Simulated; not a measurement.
## WSe2 under a change: W → H

Take WSe2 in the 2H-MoS2 type structure (space group P6_3/mmc, No. 194; a = 3.2999 Å, c = 13.1513 Å; layered, stacked along the Cartesian z axis) as the base.

One thing is altered: H takes the place of W on all its sites, then cell and atoms are relaxed.

Calculations: r2SCAN+rVV10, PAW, 500 eV (no SOC). k-mesh 16×16×5 (Γ-centred); smearing 0.05 eV (Fermi–Dirac), for the changed cell.

| quantity | base | changed | shift |
|---|---|---|---|
| volume per atom | 20.67 Å³ | 16.49 Å³ | -4.18 Å³ |
| c/a ratio | 3.985 | 2.815 | -1.170 |
| space group | P6_3/mmc (No. 194) | P6_3/mmc (No. 194) | – |
| shortest interatomic distance | 2.531 Å | 2.304 Å | -0.2264 Å |
| band gap | 1.12 eV | zero | – |

With W present, leaving out spin-orbit coupling can change the band edges. Stability against distortions was not tested. As relaxed here, HSe2 is a hypothetical phase, not in the database extracts checked. The final runs are not spin-polarised. HSe2 changed shape or symmetry markedly on relaxing and may have left the parent's structure type.
